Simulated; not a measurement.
# HfS2: uniaxial stress, 0.5 GPa compression along z

Base system: HfS$_{2}$ in the CdI2 type structure (space group P-3m1, No. 164; a = 3.606 Å, c = 5.768 Å; layered, stacked along the Cartesian z axis). Axes: x lies along a and z along c of the hexagonal cell.

Now apply this change: uniaxial stress, 0.5 GPa compression along z; all other stress components relax to zero.

Computed with PBE-D3(BJ), no spin-orbit coupling. Γ-centred 11×11×6 mesh, Fermi–Dirac width 0.05 eV.

| quantity | base | changed | shift |
|---|---|---|---|
| volume per atom | 21.65 Å³ | 21.43 Å³ | -0.22 Å³ |
| space group | P-3m1 (No. 164) | P-3m1 (No. 164) | – |
| shortest interatomic distance | 2.541 Å | 2.540 Å | -0.001 Å |
| energy relative to the base (free energy F) | 0 meV/atom | +0.4 meV/atom | +0.4 meV/atom |
| band gap | 0.85 eV | 0.79 eV | -0.06 eV |
| gap character | indirect, Γ → L | indirect, Γ → L | – |
| smallest direct gap | 1.81 eV | 1.78 eV | -0.03 eV |
| width of the top valence band | 2.10 eV | 2.17 eV | +0.07 eV |
| valence-band top at Γ (three highest levels, from the VBM) | – | 0.00, -0.25, -0.25 eV | – |
| strain response (xx, yy, zz) | – | (+0.06, +0.06, −1.12) % | – |

Final structure:

```yaml
crystal:
  lattice:
    - [3.60768, 0.00000, 0.00000]
    - [-1.80384, 3.12434, 0.00000]
    - [0.00000, 0.00000, 5.70348]
  atoms:
    - { symbol: Hf, position: [0.00000, 0.00000, 0.00000] }
    - { symbol: S, position: [0.33333, 0.66667, 0.25479] }
    - { symbol: S, position: [0.66667, 0.33333, 0.74521] }
```

With Hf present, leaving out spin-orbit coupling can change the band edges. Stability under load was not tested beyond the relaxation.
